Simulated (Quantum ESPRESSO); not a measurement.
Quantum ESPRESSO run on MnS (Fm-3m, 2 atoms in the cell): self-consistent single point

Computed with PBE, SSSP 1.1.2 efficiency (PBE) pseudopotentials (plane waves; Quantum ESPRESSO).

Input:

```fortran
&control
  calculation = 'scf',
  prefix = 'MnS',
  outdir = './out',
  pseudo_dir = './',
  tprnfor = .true.,
  tstress = .true.,
/
&system
  ibrav = 0,
  nat = 2,
  ntyp = 2,
  ecutwfc = 50,
  ecutrho = 400,
  occupations = 'smearing',
  smearing = 'gaussian',
  degauss = 0.0147,
  nspin = 2,
  starting_magnetization(2) = 0.267,
/
&electrons
  conv_thr = 1.0d-9,
  mixing_beta = 0.4,
/
ATOMIC_SPECIES
S     32.0600  s_pbe_v1.4.uspp.F.UPF
Mn    54.9380  mn_pbe_v1.5.uspp.F.UPF
CELL_PARAMETERS angstrom
   0.000000000     2.480250000     2.480250000
   2.480250000     0.000000000     2.480250000
   2.480250000     2.480250000     0.000000000
ATOMIC_POSITIONS alat
S     0.000000000    0.000000000    0.000000000
Mn    0.707106781    0.707106781    0.707106781
K_POINTS automatic
9 9 9  0 0 0
```

Output (repeated stretches shortened):

```
     Message from routine setup:
     using ibrav=0 with symmetry is DISCOURAGED, use correct ibrav instead
     G-vector sticks info
     --------------------
     sticks:   dense  smooth     PW     G-vecs:    dense   smooth      PW
     Sum        1213     595    199                27725     9841    1759

     bravais-lattice index     =            0
     lattice parameter (alat)  =       6.6284  a.u.
     unit-cell volume          =     205.9268 (a.u.)^3
     number of atoms/cell      =            2
     number of atomic types    =            2
     number of electrons       =        21.00
     number of Kohn-Sham states=           15
     kinetic-energy cutoff     =      50.0000  Ry
     charge density cutoff     =     400.0000  Ry
     scf convergence threshold =      1.0E-09
     mixing beta               =       0.4000
     number of iterations used =            8  plain     mixing
     Exchange-correlation=  SLA  PW   PBX  PBC
                           (   1   4   3   4   0   0   0)

     crystal axes: (cart. coord. in units of alat)
               a(1) = (   0.000000   0.707107   0.707107 )
               a(2) = (   0.707107   0.000000   0.707107 )
               a(3) = (   0.707107   0.707107   0.000000 )

     reciprocal axes: (cart. coord. in units 2 pi/alat)
               b(1) = ( -0.707107  0.707107  0.707107 )
               b(2) = (  0.707107 -0.707107  0.707107 )
               b(3) = (  0.707107  0.707107 -0.707107 )

     ./s_pbe_v1.4.uspp.F.UPF
     Pseudo is Ultrasoft + core correction, Zval =  6.0
     Using radial grid of  907 points,  6 beta functions with:
     Q(r) pseudized with  8 coefficients,  rinner =    1.300   1.300   1.300
                                                       1.300   1.300

     ./mn_pbe_v1.5.uspp.F.UPF
     Pseudo is Ultrasoft + core correction, Zval = 15.0
     Using radial grid of  859 points,  6 beta functions with:
     Q(r) pseudized with  8 coefficients,  rinner =    0.950   0.950   0.950
                                                       0.950   0.950

     atomic species   valence    mass     pseudopotential
     S                 6.00    32.06000     S ( 1.00)
     Mn               15.00    54.93800     Mn( 1.00)

     Starting magnetic structure
     atomic species   magnetization
     S               0.000
     Mn              0.267

     48 Sym. Ops., with inversion, found

   Cartesian axes

     site n.     atom                  positions (alat units)
         1        S      tau(   1) = (   0.0000000   0.0000000   0.0000000  )
         2        Mn     tau(   2) = (   0.7071068   0.7071068   0.7071068  )

     number of k points=    35  Gaussian smearing, width (Ry)=  0.0147
                       cart. coord. in units 2pi/alat
        k(    1) = (   0.0000000   0.0000000   0.0000000), wk =   0.0013717
        k(    2) = (   0.0785674   0.0785674  -0.0785674), wk =   0.0109739
        k(    3) = (   0.1571348   0.1571348  -0.1571348), wk =   0.0109739
   [... 32 lines left out ...]

     Dense  grid:    27725 G-vectors     FFT dimensions: (  45,  45,  45)

     Smooth grid:     9841 G-vectors     FFT dimensions: (  30,  30,  30)

     Initial potential from superposition of free atoms

     starting charge      20.4999, renormalised to      21.0000

     Self-consistent Calculation

     iteration #  1     ecut=    50.00 Ry     beta= 0.40
     Davidson diagonalization with overlap
     ethr =  1.00E-02,  avg # of iterations =  4.2

     total energy              =    -235.13727869 Ry
     estimated scf accuracy    <       0.65768874 Ry

     total magnetization       =     3.94 Bohr mag/cell
     absolute magnetization    =     3.94 Bohr mag/cell

     iteration #  2     ecut=    50.00 Ry     beta= 0.40
     Davidson diagonalization with overlap
     ethr =  3.13E-03,  avg # of iterations =  2.9

     total energy              =    -235.28531236 Ry
     estimated scf accuracy    <       0.45348210 Ry

     total magnetization       =     3.64 Bohr mag/cell
     absolute magnetization    =     3.64 Bohr mag/cell

     iteration #  3     ecut=    50.00 Ry     beta= 0.40
     Davidson diagonalization with overlap
     ethr =  2.16E-03,  avg # of iterations =  1.4

     total energy              =    -235.37361090 Ry
     estimated scf accuracy    <       0.00985058 Ry

     total magnetization       =     4.10 Bohr mag/cell
     absolute magnetization    =     4.10 Bohr mag/cell

   [... 8 blocks of this kind left out ...]

     iteration # 12     ecut=    50.00 Ry     beta= 0.40
     Davidson diagonalization with overlap
     ethr =  2.45E-10,  avg # of iterations =  2.7

     total energy              =    -235.37724575 Ry
     estimated scf accuracy    <          1.5E-09 Ry

     total magnetization       =     4.18 Bohr mag/cell
     absolute magnetization    =     4.19 Bohr mag/cell

     iteration # 13     ecut=    50.00 Ry     beta= 0.40
     Davidson diagonalization with overlap
     ethr =  6.99E-12,  avg # of iterations =  3.9

     Magnetic moment per site  (integrated on atomic sphere of radius R)
     atom   1 (R=0.292)  charge=  4.4040  magn=  0.0991
     atom   2 (R=0.292)  charge= 13.1169  magn=  3.7585

     End of self-consistent calculation

 ------ SPIN UP ------------

          k = 0.0000 0.0000 0.0000 (  1243 PWs)   bands (ev):

   -69.1636 -37.9077 -37.9077 -37.9077  -3.0862   9.1845   9.1845   9.1845
     9.2985   9.2985  10.5131  10.5131  10.5131  15.5035  21.4245

          k = 0.0786 0.0786-0.0786 (  1248 PWs)   bands (ev):

   -69.1634 -37.9097 -37.9080 -37.9080  -2.9320   8.6763   8.7571   8.7571
     9.2803   9.2803  10.2075  11.1232  11.1232  16.2513  20.4470

   [... 33 blocks of this kind left out ...]

 ------ SPIN DOWN ----------

          k = 0.0000 0.0000 0.0000 (  1243 PWs)   bands (ev):

   -64.8223 -33.6649 -33.6649 -33.6649  -2.8260  10.6907  10.6907  10.6907
    12.4259  12.4259  12.4259  12.5506  12.5506  16.3544  22.4665

          k = 0.0786 0.0786-0.0786 (  1248 PWs)   bands (ev):

   -64.8221 -33.6676 -33.6652 -33.6652  -2.6766   9.6697  10.1894  10.1894
    12.5638  12.5638  12.7123  13.1613  13.1613  17.0621  21.3586

   [... 33 blocks of this kind left out ...]

     the Fermi energy is    12.6077 ev

!    total energy              =    -235.37724575 Ry
     estimated scf accuracy    <          7.2E-11 Ry
     smearing contrib. (-TS)   =      -0.00200028 Ry
     internal energy E=F+TS    =    -235.37524547 Ry

     The total energy is F=E-TS. E is the sum of the following terms:
     one-electron contribution =    -121.73990820 Ry
     hartree contribution      =      70.21443494 Ry
     xc contribution           =     -35.26827710 Ry
     ewald contribution        =    -148.58149511 Ry

     total magnetization       =     4.18 Bohr mag/cell
     absolute magnetization    =     4.19 Bohr mag/cell

     convergence has been achieved in  13 iterations

     Forces acting on atoms (cartesian axes, Ry/au):

     atom    1 type  1   force =     0.00000000   -0.00000000    0.00000000
     atom    2 type  2   force =     0.00000000    0.00000000    0.00000000

     Total force =     0.000000     Total SCF correction =     0.000000

          total   stress  (Ry/bohr**3)                   (kbar)     P=       47.17
   0.00032067  -0.00000000  -0.00000000           47.17       -0.00       -0.00
  -0.00000000   0.00032067  -0.00000000           -0.00       47.17       -0.00
  -0.00000000  -0.00000000   0.00032067           -0.00       -0.00       47.17

   JOB DONE.
```

The run converged in 13 iterations.

The starting cell was generated: these elements placed on a structure prototype, without a prior relaxation; it need not be a known phase or ordering of this composition. Its lattice was rescaled by a random factor within 2.5 % of one. With one magnetic atom in the cell only a parallel order is possible. With a pressure of about 5 GPa the cell is away from its equilibrium volume at this level.

Cost on one core of a shared machine: roughly 40 s.
